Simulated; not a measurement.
**A computed series for SiC: response to strain**

Start from SiC (space group P6_3mc, No. 186; a = 3.0941 Å, c = 10.1292 Å). Axes: x lies along a and z along c of the hexagonal cell.

Strains are applied to the cell and any free atomic positions relax; under biaxial strain the out-of-plane vector relaxes too; under stress the whole cell relaxes.

All numbers come from PBE, PAW, 420 eV (without spin-orbit coupling), earlier PAW set.

| variant | band gap | volume per atom | smallest direct gap | space group |
|---|---|---|---|---|
| base | 2.22 eV | 10.50 Å³ | 3.34 eV | P6_3mc (No. 186) |
| biaxial strain −1.66 %, plane normal [001], relaxed out of plane | 2.09 eV | 10.19 Å³ | 3.28 eV | P6_3mc (No. 186) |
| biaxial strain −1.54 %, plane normal [001], relaxed out of plane | 2.10 eV | 10.21 Å³ | 3.28 eV | P6_3mc (No. 186) |
| biaxial strain −0.90 %, plane normal [001], relaxed out of plane | 2.16 eV | 10.33 Å³ | 3.31 eV | P6_3mc (No. 186) |
| uniaxial strain ε_zz = −1.73 % | 2.21 eV | 10.32 Å³ | 3.40 eV | P6_3mc (No. 186) |
| uniaxial stress, 0.5 GPa tension along x | 2.22 eV | 10.51 Å³ | 3.34 eV | Cmc2_1 (No. 36) |
| uniaxial stress, 5 GPa compression along z | 2.24 eV | 10.42 Å³ | 3.38 eV | P6_3mc (No. 186) |
| tensor shear ε_xz = +1.93 % | [?] | 10.49 Å³ | [?] | Cc (No. 9) |

Task: What belongs in the blanks?

Result: 
- tensor shear ε_xz = +1.93 %, band gap: 2.03 eV
- tensor shear ε_xz = +1.93 %, smallest direct gap: 3.26 eV

Gaps are read on the SCF mesh and a high-symmetry path. Stability under load was not tested beyond the relaxation.
